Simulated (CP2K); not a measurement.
A self-consistent single point of W2C (P1, 3 atoms in the cell) with CP2K.

Method: PBE, GPW, DZVP-MOLOPT-SR-GTH basis, GTH-PBE potentials (GTH_POTENTIALS) (CP2K).

The change in words: atoms moved at random. Reference geometry:
```
W2C
1.0
    3.09829     0.00000     0.00000
   -1.54915     2.68320     0.00000
    0.00000     0.00000     4.72147
W C
2 1
Cartesian
  0.00000   1.78880   3.52378
  1.54915   0.89440   1.19770
  0.00000   0.00000   0.00000
```

Reference input (self-consistent single point, DFT PBE, GPW, DZVP-MOLOPT-SR-GTH basis, GTH-PBE potentials (GTH_POTENTIALS)): CUTOFF = 500 Ry; REL_CUTOFF = 40 Ry; SMEAR/METHOD = FERMI_DIRAC; ELECTRONIC_TEMPERATURE = 1160.45 K; KPOINTS/SCHEME = MONKHORST-PACK 12 12 7; GAMMA_CENTERED = T; XC_FUNCTIONAL = PBE; W/BASIS_SET = DZVP-MOLOPT-SR-GTH; W/POTENTIAL = GTH-PBE-q14; C/BASIS_SET = DZVP-MOLOPT-SR-GTH; C/POTENTIAL = GTH-PBE-q4; METHOD = GPW. This run's input differs from it in these lines:

```diff
@@ -71,5 +71,5 @@
       SCALED
-      W        0.33333300     0.66666700     0.74633000
-      W        0.66666700     0.33333300     0.25367000
-      C        0.00000000     0.00000000     0.00000000
+      W        0.33194500     0.65902000     0.73743500
+      W        0.67246600     0.34276500     0.24303300
+      C       -0.00441100    -0.00178500     0.01953200
     &END COORD
```

The program printed (abridged):

```
 SCF WAVEFUNCTION OPTIMIZATION

  Step     Update method      Time    Convergence         Total energy    Change
     1 NoMix/Diag. 0.20E+00      -     1.11579961      -143.0497210886 -1.43E+02
     2 Broy./Diag. 0.20E+00      -     0.03981838      -143.3508627456 -3.01E-01
     3 Broy./Diag. 0.20E+00      -     0.10443589      -142.9201769095  4.31E-01
     4 Broy./Diag. 0.20E+00      -     0.00908929      -142.4449677510  4.75E-01
     5 Broy./Diag. 0.20E+00      -     0.00670570      -142.2573896823  1.88E-01
     6 Broy./Diag. 0.20E+00      -     0.00341607      -142.1812101752  7.62E-02
   [... 8 lines left out ...]
    15 Broy./Diag. 0.20E+00      -     0.00000022      -142.1855288822 -1.01E-05
    16 Broy./Diag. 0.20E+00      -     0.00000031      -142.1855301658 -1.28E-06
    17 Broy./Diag. 0.20E+00      -     0.00000016      -142.1855305290 -3.63E-07
    18 Broy./Diag. 0.20E+00      -     0.00000004      -142.1855306863 -1.57E-07
  *** SCF run converged in    18 steps ***

  Overlap energy of the core charge distribution:               0.00000003541940
  Self energy of the core charge distribution:               -218.11493084409901
  Core Hamiltonian energy:                                     48.25964355122120
  Hartree energy:                                              44.82610764784059
  Exchange-correlation energy:                                -17.15456682049346
  Electronic entropic energy:                                  -0.00178425623500
  Fermi energy:                                                 0.55645931732743

  Total energy:                                              -142.18553068627719
  Total energy (extrapolated to T->0):                       -142.18463855815969

   [... lines left out ...]

 STRESS| Analytical stress tensor [bar]
 STRESS|                        x                   y                   z
 STRESS|      x       -1.12297615188E+05  -3.06242314871E+03  -1.49174932155E+03
 STRESS|      y       -3.06242314871E+03  -9.92488307701E+04  -1.45596335576E+04
 STRESS|      z       -1.49174932155E+03  -1.45596335576E+04  -1.22870880950E+05
 STRESS| 1/3 Trace                                            -1.11472442303E+05
```

The run converged in 18 iterations. Against the reference run the free energy rises by 46.8 meV/atom, the pressure goes from -13.23 to -11.15 GPa and the largest force goes from 0.394 to 1.975 eV/Å.

The starting cell comes from a database of computed structures (which also holds hypothetical and non-ambient phases and stackings), without a prior relaxation at this level. Its lattice was rescaled by a random factor within 2.5 % of one. For this run, on top of that: atoms moved at random. Spin polarisation is off. Values carry the incompleteness of an atom-centred basis. With a pressure of about -11 GPa the cell is away from its equilibrium volume at this level. Forces in this geometry exceed 1 eV/Å.

Cost on one core of a shared machine: roughly 5 min.
